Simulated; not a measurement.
System: TiAl₃ (I4/mmm, No. 139). Method: PBE (PAW).

Run with plane-wave cutoff 520 eV, 24×24×24 k mesh, Fermi–Dirac smearing of 0.033 eV width, no spin polarisation, scalar-relativistic PAW data made under PBE.

Computed at the level's own relaxed cell.

Hill averages of the elastic tensor: K = 105.7 GPa, G = 88.3 GPa. Volume 15.936 Å³/atom, mean atomic mass 32.203 u.

Work out the density, the sound velocities of a polycrystal and the elastic Debye temperature, and Pugh's ratio at this level.

ρ = 1.66054 × 32.203/15.936 = 3.356 g/cm³. v_l = √[(K + 4G/3)/ρ] = 8.159 km/s and v_t = √(G/ρ) = 5.129 km/s. The mean follows from 3/v_m³ = 1/v_l³ + 2/v_t³: v_m = 5.647 km/s. Θ_D = (ħ/k_B) v_m (6π²/V)^(1/3) = 76.38 K Å s/km × 5.647 × 1.5489 Å⁻¹ = 668 K, counting all atoms of the cell. K/G = 1.20, to be set beside Pugh's rough bound of 1.75 between brittle and ductile metals.

The program is an electronic-structure code.
